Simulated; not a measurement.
**SrO under load (space group R-3m): band-edge transport data**

Data:

```
SrO
1.0
    0.02722     2.56418     2.56418
    2.56418     0.02722     2.56418
    2.56418     2.56418     0.02722
Sr O
1 1
Direct
  0.00000   0.00000   0.00000
  0.50000   0.50000   0.50000
```

Calculation: PBE, rigid bands (plane waves, PAW, scalar-relativistic). Condition of this run: biaxial stress in (111) of 1.8 GPa (compression positive) (the target of the relaxation). How the cell was made: cell and atoms relaxed with PBEsol, then loaded as said.

The band gap comes out as 3.29 eV and the electron conductivity mass (300 K, dilute) comes out as 0.51 mₑ. The hole conductivity mass (300 K, dilute) is 1.42 mₑ and the effective density of states N_c (300 K) is 3.4e19 cm⁻³. The effective density of states N_v (300 K) is 2.0e20 cm⁻³ and the density-of-states mass, electrons is 1.23 mₑ. The density-of-states mass, holes is 4.0 mₑ and the Seebeck coefficient, n-type 1e19 cm⁻³, 300 K is -320 μV/K. The best n-type power factor at 300 K for τ = 10 fs (best axis; densities from 1e16 to 1e21 cm⁻³ tried, whether or not they can be reached) is 10.7 μW/(cm·K²) at 1e20 cm⁻³ and the Seebeck coefficient, p-type 1e19 cm⁻³, 300 K is 540 μV/K.

Rigid bands; masses and Seebeck coefficients take one relaxation time τ for all states and one kind of carrier; polarons and phonon drag are left out. Spin-orbit coupling is left out; where it splits the top of the valence band, N_v and the p-type Seebeck coefficient come out somewhat high without it. Geometry: cell and atoms relaxed with PBEsol.
